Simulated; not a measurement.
**Pressure series in ZrN**

Consider ZrN in the rock salt structure (space group Fm-3m, No. 225; a = 4.5862 Å).

Cell and atoms are relaxed at each pressure.

Level of theory: r2SCAN, PAW, 500 eV (without spin-orbit coupling).

| P (GPa) | V (Å³/atom) |
|---|---|
| -2.00 | 12.151 |
| -1.00 | 12.104 |
| 1.79 | 11.977 |
| 4.20 | 11.872 |
| 9.00 | 11.677 |
| 17.99 | 11.352 |
| 30.00 | 10.979 |
| 45.00 | 10.586 |
| 60.00 | 10.251 |

Question: Fit a third-order Birch–Murnaghan equation of state.

Answer: Least squares on P(V) = (3B₀/2)[(V₀/V)^(7/3) − (V₀/V)^(5/3)]·[1 + (3/4)(B₀′ − 4)((V₀/V)^(2/3) − 1)] gives V₀ = 12.06 Å³/atom, B₀ = 263 GPa and B₀′ = 4.2.

Load acts through the strain it causes; cell and atoms are relaxed under it. Whether these cells are dynamically stable was not tested. Competing high-pressure phases were not computed. The final runs are not spin-polarised. An odd electron count without spin: ZrN.
